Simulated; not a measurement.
GaP held on (001) AlAs takes an in-plane strain of +4.05 % and relaxes by -3.48 % along the normal; a/√2 of the free crystal is 3.894 Å.

These are PBE (plane waves to 420 eV, PAW) values and carry that method's errors. Scalar-relativistic, without spin–orbit coupling. Its k-point mesh 8×8×6, Fermi–Dirac width 0.01 eV.

Find the Poisson ratio that this response implies and the critical thickness by Matthews and Blakeslee for 60° dislocations in a single layer, h = b (1 − ν/4) [ln(h/b) + 1] / [4π f (1 + ν)].

ε⊥/ε∥ = −2ν/(1 − ν) gives ν = 0.30 (an average over this finite strain, with about 0.1 % of mesh error in the strains). With b = a/√2 = 3.89 Å and f = 0.0405, iteration ends at h ≈ 11 Å. The formula is an equilibrium bound; grown layers often stay strained beyond it.
